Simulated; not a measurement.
Start from GeSe in the GeS type structure (space group Pnma, No. 62; a = 10.520 Å, b = 3.824 Å, c = 4.143 Å; layered, stacked along the Cartesian x axis). Axes: x, y, z lie along a, b, c of the conventional cell.

Calculations: PBEsol-D3(BJ), PAW, 420 eV (no spin-orbit coupling).

Before the change:

- Width of the top valence band: 1.97 eV
- Smallest direct gap: 0.61 eV
- Pressure: 0.00 GPa

Perturbation: biaxial strain +1.37 %, plane normal [001], relaxed out of plane (Cartesian); in-plane vectors clamped, the third vector and the atoms free.

**Question.** How does this affect the width of the top valence band, out-of-plane strain, smallest direct gap and pressure?

**Answer.** The width of the top valence band goes up by 0.04 eV to 2.01 eV; the out-of-plane strain is -1.04 %; the smallest direct gap shrinks by 0.096 eV to 0.52 eV; the pressure (mean of the normal stresses, compression positive) goes from zero to -0.57 GPa.

Whether these cells are dynamically stable was not tested. The zero or small gap of GeSe can change with the level of theory.
